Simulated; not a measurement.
System: interstitial H in Al2ZnSe4 (I-4) (charge state +1). The step: several atoms move together, H the farthest; the atom moves 2.76 Å along (0.32, -0.18, 0.17) of the unit cell; the moving atom starts with neighbours Se at 1.49 Å and ends with Se at 1.50 Å. A PBE band (plane-wave PAW, the Γ point alone, 56 host sites, 33 SCF runs with any check of the saddle's order, static, no finite-size correction) gives a forward barrier of 0.63 eV. The saddle point's order was not checked. The charge state is imposed; whether it is stable for some Fermi level was not computed. Sites that were not tried may lie lower.

Single points at the band's start and saddle point can refine it. Rough cost of one point, in units of the band's mean SCF on the same machine:

```tsv
Level	Cost of one point
PBE, a 2×2×2 k-point mesh shifted by half a step	about 8
r2SCAN at 500 eV, the Γ point alone	about 4
```

Task: Which of these move the barrier by more than 0.1 eV, and how far does each move it?

Result: Not one does. PBE, a 2×2×2 k-point mesh shifted by half a step: +0.04 eV; r2SCAN at 500 eV, the Γ point alone: +0.02 eV. Each functional is compared with PBE at the same k-points.

The program is a quantum-chemistry and plane-wave code.
